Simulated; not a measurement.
## Point defects in TaC

Base system: a 24-atom supercell of TaC in the rock salt structure (space group Fm-3m, No. 225; a = 4.4400 Å) at its relaxed geometry.

One neutral defect a cell, atoms relaxed at fixed cell.

Calculations: PBEsol (PAW; 420 eV plane waves; no SOC), earlier PAW set.

| change | largest displacement of a host atom from its site in the perfect cell | pressure |
|---|---|---|
| perfect supercell | – | -0.1 GPa |
| Ta vacancy | 0.11 Å | -3.3 GPa |
| Ge on a C site | 0.17 Å | 16.0 GPa |
| Mo on a C site (Mo relaxed well off the site's centre) | 0.47 Å | 22.2 GPa |
| Li interstitial (started 1.92 Å from the nearest host atom), symmetric start | 0.24 Å | 10.4 GPa |

The cell is small, so the values are those of an ordered compound at a high defect concentration; dilute-limit values will differ. Defects with a symmetric start kept the site's symmetry and may sit on a saddle; the others started slightly shaken. The final runs are not spin-polarised. An odd electron count without spin: Ta11C12 and LiTa12C12.
